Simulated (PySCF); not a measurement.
PySCF 2.14.0, HF/def2-svp: perfluoro-THF (FC1(F)OC(F)(F)C(F)(F)C1(F)F), 13 atoms. The geometry is a generated start, not checked to be a minimum at this level.

```python
import time
import numpy
from pyscf import lib
from pyscf import gto, scf, dft, mp, cc, sgx
lib.logger.TIMER_LEVEL = 4
t0 = time.perf_counter()

mol = gto.M(
    atom='''
F      2.37320000     0.72160000    -0.20420000
C      1.31280000     0.12110000     0.32450000
F      1.76820000    -0.73110000     1.25150000
O      0.48360000     1.05560000     0.90170000
C     -0.84160000     0.90720000     0.55840000
F     -1.59890000     0.95360000     1.64850000
F     -1.23100000     1.91480000    -0.23220000
C     -0.97160000    -0.45350000    -0.20050000
F     -1.90590000    -0.42350000    -1.15180000
F     -1.28290000    -1.43570000     0.65900000
C      0.46780000    -0.64660000    -0.74390000
F      0.59580000    -0.05920000    -1.94410000
F      0.83040000    -1.92420000    -0.86690000
''',
    basis='def2-svp',
    max_memory=500,
    verbose=4,
)
mf = scf.RHF(mol)
mf.direct_scf_tol = 1e-15
mf.chkfile = None
mf.kernel()
print('SCF converged:', mf.converged)
print('E(SCF) = %.10f' % mf.e_tot)
print('basis functions:', mol.nao_nr())
print('integrals held in memory:', getattr(mf, '_eri', None) is not None)
t1 = time.perf_counter()
print('wall of the SCF part: %.3f s' % (t1 - t0))
print('run ended')
```

```bash
OMP_NUM_THREADS=32 OPENBLAS_NUM_THREADS=1 python -u run.py
```

The program reports basis functions: 182.

It runs on a single node (Arm Neoverse V2, 96 cores on 1 socket, no SMT, 1 L3 cache group; 94 cores' worth of CPU time may be used).

On 32 threads, 1 BLAS thread this takes 8.1 s. Each time is the median wall time of two to five repeats, run one at a time on the otherwise empty machine; start-up is included. Unless noted, each process is bound to its own block of adjacent cores. The times hold for this build (PyPI wheel: OpenMP (GNU), a bundled serial OpenBLAS 0.3.3 under its C layer, NumPy's threaded OpenBLAS held to generic ARMv8 kernels, libcint, Libxc). Scratch files lie in a memory file system.

Speed this job up; the result has to stay within 1.0 meV/atom in energy. Keep to 32 cores.

Several could match; the one computed here: going from mol.max_memory = 500 MB, mf.direct_scf_tol = 1e-15 to mol.max_memory = 4000 MB, mf.direct_scf_tol = 1e-13 (default), the fastest of the measured ones that keep the result.

```diff
-    max_memory=500,
+    max_memory=4000,
-mf.direct_scf_tol = 1e-15
```

Time: 8.1 s to 0.93 s (8.8× as fast). Without room for the integrals they are computed anew in 12 passes, 7.6 s in all. These two results differ by: energy equal as printed. Others tried: mol.max_memory = 500 MB, mf.direct_scf_tol = 1e-11 (6.4 s). Launch, exit and the like take 0.41 s of the 0.93 s.
